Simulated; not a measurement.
Given:

End structure of S on the 1x1 (111) surface of fcc Ag, one in a 2x1 cell, started at the site 'bridge Ag-Ag (span 2.9 Å)':

```xyz
9
Lattice="5.8668 0.0000 0.0000 -1.4667 2.5404 0.0000 0.0000 0.0000 26.5000" Properties=species:S:1:pos:R:3 pbc="T T T"
Ag     0.0000     1.6936     9.6916
Ag     2.9334     1.6936     9.6916
Ag     1.4667     0.8468    12.0709
Ag     4.4001     0.8468    12.0709
Ag     0.0021     0.0012    14.4704
Ag     2.9338     0.0002    14.4208
Ag    -0.0535     1.6627    16.8776
Ag     2.9745     1.7173    16.7911
S      1.5850     0.9151    18.6581
```

Model: 9-atom slab, 7.1 Å thick at the start under the adsorbate (thin: gaps and levels are the slab's own), 6x12x1 mesh, Fermi-Dirac 0.1 eV, dipole correction, 4 atoms held, the rest relaxed; symmetry of the start imposed; spin-polarised, no spin-orbit, no U, no dispersion correction. The starting moment vanished. At the end it is bonded to 3 Ag. In PBE it is, or lies within 0.03 eV of, the lowest of the starts that converged.

A negative adsorption energy means that the adsorbate is more stable on the surface than in its reference.

Problem. Estimate the work function of the top face that the program with PBE returns for this input.

Solution. 5.86 eV

Problem. Predict the change of the top face's work function against the clean slab, at the level PBE.

Solution. 1.42 eV

Problem. Give the adsorption energy against ⅛ S8(g) at the level PBE.

Solution. -0.029 eV
